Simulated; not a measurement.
Consider ZrSe2 in the CdI2 type structure (space group P-3m1, No. 164; a = 3.660 Å, c = 5.841 Å; layered, stacked along the Cartesian z axis; relaxed with 0.1 eV smearing). Axes: x lies along a and z along c of the hexagonal cell.

Structures relaxed with PBEsol-D3(BJ), PAW, 420 eV (no spin-orbit coupling).

Base:

Simulated powder pattern, Cu Kα1, λ = 1.54056 Å (kinematic, ideal powder, no thermal factors, no anomalous dispersion; the 14 strongest lines at most, above 2 %, up to 2θ = 90°):

| 2θ (°) | I/Imax (%) | hkl |
|---|---|---|
| 15.16 | 16 | (001) |
| 32.10 | 100 | (011) |
| 42.03 | 48 | (102) |
| 46.61 | 5.4 | (003) |
| 49.79 | 31 | (110) |
| 55.33 | 13 | (103) |
| 60.48 | 16 | (201) |
| 67.15 | 12 | (022) |
| 70.57 | 9.2 | (113) |
| 77.61 | 4.7 | (023) |
| 82.05 | 13 | (121) |
| 84.88 | 10 | (114) |
| 88.05 | 12 | (212) |
| 89.29 | 6.0 | (015) |

After one change:

Simulated powder pattern, Cu Kα1, λ = 1.54056 Å (kinematic, ideal powder, no thermal factors, no anomalous dispersion; the 14 strongest lines at most, above 2 %, up to 2θ = 90°):

```
2θ (°)  I/Imax (%)
------  ----------
15.09           16
32.33          100
42.14           48
46.41          5.9
50.33           30
55.32           12
61.09           16
67.67           12
70.86          9.8
78.03          4.5
83.00           13
85.04          9.8
88.95           12
89.03          6.1
```

Problem. Which change produced these results?
A. biaxial strain −1.00 %, plane normal [001], relaxed out of plane
B. biaxial strain +2.00 %, plane normal [001], relaxed out of plane
C. biaxial strain +1.00 %, plane normal [001], relaxed out of plane
D. biaxial strain −0.50 %, plane normal [001], relaxed out of plane

Solution. A, biaxial strain −1.00 %, plane normal [001], relaxed out of plane. Its volume per atom is 22.22 Å³ against 22.59 Å³, and its space group is P-3m1 (No. 164).

Whether these cells are dynamically stable was not tested. The final runs are not spin-polarised.
